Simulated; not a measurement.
O on the 1x1 (110) surface of bcc Mo, one in a 2x2 cell: adsorption energies (eV for each) against ½ O2(g) (plane waves, PAW). Structures relaxed with PBE; the other functionals are single points on them, with slab and gas at the same level. No dispersion, zero-point or thermal terms. Rows are starts at which the adsorbate stayed; on the top and bridge sites symmetry keeps O from sliding sideways, so these need not be minima.

Set-up: 17 atoms, 6.5 Å thick at the start under the adsorbate (thin: gaps and levels are the slab's own); mesh 6x6x1; 0.1 eV smearing; dipole correction on; 8 atoms held, the rest relaxed; each run with such symmetry as its start has; spin where the adsorbate may keep a moment, no spin-orbit, no U, no dispersion correction.

| site | PBE | RPBE | r2SCAN |
|---|---|---|---|
| top Mo | -2.97 | -2.86 | -3.04 |
| hollow Mo-Mo-Mo | -4.18 | -3.92 | -4.46 |
| bridge Mo-Mo (span 2.7 Å) | -3.52 | -3.30 | -3.69 |
| bridge Mo-Mo (span 3.2 Å) | -4.06 | -3.82 | -4.36 |

RPBE moves the energies by 0.21 eV on average against PBE and puts 'hollow Mo-Mo-Mo' lowest, as PBE does. r2SCAN moves the energies by -0.20 eV on average against PBE and puts 'hollow Mo-Mo-Mo' lowest, as PBE does.

The program is a first-principles code.
